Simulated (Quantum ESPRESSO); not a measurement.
## Worked example: self-consistent single point of NaBr (Fm-3m, 2 atoms in the cell) in Quantum ESPRESSO

Method of the run: PBE, PseudoDojo standard norm-conserving (PBE) pseudopotentials (plane waves; Quantum ESPRESSO).

Input as run:

```fortran
&CONTROL
 calculation = 'scf'
 prefix = 'run'
 outdir = './out'
 pseudo_dir = './'
 tprnfor = .true.
 tstress = .true.
/
&SYSTEM
 ibrav = 0
 nat = 2
 ntyp = 2
 ecutwfc = 90
 occupations = 'smearing'
 smearing = 'fd'
 degauss = 0.000734986
/
&ELECTRONS
 conv_thr = 1.0d-10
/
ATOMIC_SPECIES
Na    22.9898  Na.upf
Br    79.9040  Br.upf
CELL_PARAMETERS {bohr}
   0.00000000     5.60209688     5.60209688
   5.60209688     0.00000000     5.60209688
   5.60209688     5.60209688     0.00000000
ATOMIC_POSITIONS {angstrom}
Na    0.00000000    0.00000000    0.00000000
Br    2.96450200    2.96450200    2.96450200
K_POINTS {automatic}
5 5 5  0 0 0
```

Log, with long lists cut:

```
     Message from routine setup:
     using ibrav=0 with symmetry is DISCOURAGED, use correct ibrav instead
     G-vector sticks info
     --------------------
     sticks:   dense  smooth     PW     G-vecs:    dense   smooth      PW
     Sum        1555    1555    439                40677    40677    6183

     bravais-lattice index     =            0
     lattice parameter (alat)  =       7.9226  a.u.
     unit-cell volume          =     351.6267 (a.u.)^3
     number of atoms/cell      =            2
     number of atomic types    =            2
     number of electrons       =        16.00
     number of Kohn-Sham states=           12
     kinetic-energy cutoff     =      90.0000  Ry
     charge density cutoff     =     360.0000  Ry
     scf convergence threshold =      1.0E-10
     mixing beta               =       0.7000
     number of iterations used =            8  plain     mixing
     Exchange-correlation= PBE
                           (   1   4   3   4   0   0   0)

     crystal axes: (cart. coord. in units of alat)
               a(1) = (   0.000000   0.707107   0.707107 )
               a(2) = (   0.707107   0.000000   0.707107 )
               a(3) = (   0.707107   0.707107   0.000000 )

     reciprocal axes: (cart. coord. in units 2 pi/alat)
               b(1) = ( -0.707107  0.707107  0.707107 )
               b(2) = (  0.707107 -0.707107  0.707107 )
               b(3) = (  0.707107  0.707107 -0.707107 )

     ./Na.upf
     Pseudo is Norm-conserving, Zval =  9.0
     Using radial grid of 1992 points,  4 beta functions with:

     ./Br.upf
     Pseudo is Norm-conserving + core correction, Zval =  7.0
     Using radial grid of 1098 points,  6 beta functions with:

     atomic species   valence    mass     pseudopotential
     Na                9.00    22.98980     Na( 1.00)
     Br                7.00    79.90400     Br( 1.00)

     48 Sym. Ops., with inversion, found

   Cartesian axes

     site n.     atom                  positions (alat units)
         1        Na     tau(   1) = (   0.0000000   0.0000000   0.0000000  )
         2        Br     tau(   2) = (   0.7071068   0.7071068   0.7071068  )

     number of k points=    10  Fermi-Dirac smearing, width (Ry)=  0.0007
                       cart. coord. in units 2pi/alat
        k(    1) = (   0.0000000   0.0000000   0.0000000), wk =   0.0160000
        k(    2) = (   0.1414214   0.1414214  -0.1414214), wk =   0.1280000
        k(    3) = (   0.2828427   0.2828427  -0.2828427), wk =   0.1280000
   [... 7 lines left out ...]

     Dense  grid:    40677 G-vectors     FFT dimensions: (  48,  48,  48)

     Initial potential from superposition of free atoms

     starting charge      15.9937, renormalised to      16.0000

     Self-consistent Calculation

     iteration #  1     ecut=    90.00 Ry     beta= 0.70
     Davidson diagonalization with overlap
     ethr =  1.00E-02,  avg # of iterations =  6.2

     Threshold (ethr) on eigenvalues was too large:
     Diagonalizing with lowered threshold

     Davidson diagonalization with overlap
     ethr =  2.01E-04,  avg # of iterations =  2.4

     total energy              =    -123.11838252 Ry
     estimated scf accuracy    <       0.03149313 Ry

     iteration #  2     ecut=    90.00 Ry     beta= 0.70
     Davidson diagonalization with overlap
     ethr =  1.97E-04,  avg # of iterations =  2.4

     total energy              =    -123.12589926 Ry
     estimated scf accuracy    <       0.00395077 Ry

     iteration #  3     ecut=    90.00 Ry     beta= 0.70
     Davidson diagonalization with overlap
     ethr =  2.47E-05,  avg # of iterations =  2.0

     total energy              =    -123.12668312 Ry
     estimated scf accuracy    <       0.00014428 Ry

   [... 3 blocks of this kind left out ...]

     iteration #  7     ecut=    90.00 Ry     beta= 0.70
     Davidson diagonalization with overlap
     ethr =  1.39E-10,  avg # of iterations =  2.0

     total energy              =    -123.12670276 Ry
     estimated scf accuracy    <          1.5E-09 Ry

     iteration #  8     ecut=    90.00 Ry     beta= 0.70
     Davidson diagonalization with overlap
     ethr =  9.15E-12,  avg # of iterations =  2.0

     End of self-consistent calculation

          k = 0.0000 0.0000 0.0000 (  5029 PWs)   bands (ev):

   -48.0525 -19.9782 -19.9782 -19.9782 -11.2725   1.5780   1.5780   1.5780
     5.7997  11.4542  11.4542  11.4542

          k = 0.1414 0.1414-0.1414 (  5047 PWs)   bands (ev):

   -48.0524 -19.9840 -19.9786 -19.9786 -11.1739   0.6542   1.4747   1.4747
     6.9451  10.6363  11.7191  11.7192

   [... 8 blocks of this kind left out ...]

     the Fermi energy is     2.7462 ev

!    total energy              =    -123.12670276 Ry
     estimated scf accuracy    <          2.0E-11 Ry
     smearing contrib. (-TS)   =       0.00000000 Ry
     internal energy E=F+TS    =    -123.12670276 Ry

     The total energy is F=E-TS. E is the sum of the following terms:
     one-electron contribution =     -75.00279723 Ry
     hartree contribution      =      41.55149819 Ry
     xc contribution           =     -24.22326778 Ry
     ewald contribution        =     -65.45213594 Ry

     convergence has been achieved in   8 iterations

     Forces acting on atoms (cartesian axes, Ry/au):

     atom    1 type  1   force =    -0.00000000   -0.00000000   -0.00000000
     atom    2 type  2   force =     0.00000000    0.00000000    0.00000000

     Total force =     0.000000     Total SCF correction =     0.000000

          total   stress  (Ry/bohr**3)                   (kbar)     P=       11.93
   0.00008111   0.00000000   0.00000000           11.93        0.00        0.00
   0.00000000   0.00008111   0.00000000            0.00       11.93        0.00
   0.00000000   0.00000000   0.00008111            0.00        0.00       11.93

   JOB DONE.
```

The run converged in 8 iterations.

The starting cell comes from a database of computed structures (which also holds hypothetical and non-ambient phases and stackings), without a prior relaxation at this level. Its lattice was rescaled by a random factor within 2.5 % of one.
